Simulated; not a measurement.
We consider PbI2 (R-3m, No. 166, 6 atoms in the cell; start COD 9009143), described by r²SCAN (plane waves, PAW).

Settings: plane-wave cutoff 560 eV, 8×8×8 k mesh, Fermi–Dirac smearing 0.01 eV, scalar-relativistic PAW data made under PBE.

Cell (relaxed at this level):

```xyz
6
Lattice="2.3138 1.3358 14.6444 -2.3138 1.3358 14.6444 0.0000 -2.6717 14.6444" Properties=species:S:1:pos:R:3 pbc="T T T"
Pb     0.0000     0.0000     0.0000
Pb     0.0000     0.0000    21.9666
I      0.0000     0.0000     5.4604
I      0.0000     0.0000    38.4728
I      0.0000     0.0000    12.7826
I      0.0000     0.0000    31.1507
```

Question: Estimate the band gap that the calculation returns.

Answer: 
- band gap = 2.78 eV (on the SCF k mesh)

Note: the relaxation could not lower the start's symmetry, so the cell can be a saddle point above a distorted one; the cell has widely spaced layers and the level no dispersion term, so their spacing and the moduli can rest on weak binding.

Spin–orbit coupling is not included; with these elements it can move the gap by several tenths of an eV or more.

Static lattice: no zero-point or thermal effects.

It cost around 17 core-minutes (rough) of CPU time.

The program is a quantum-chemistry and plane-wave code.
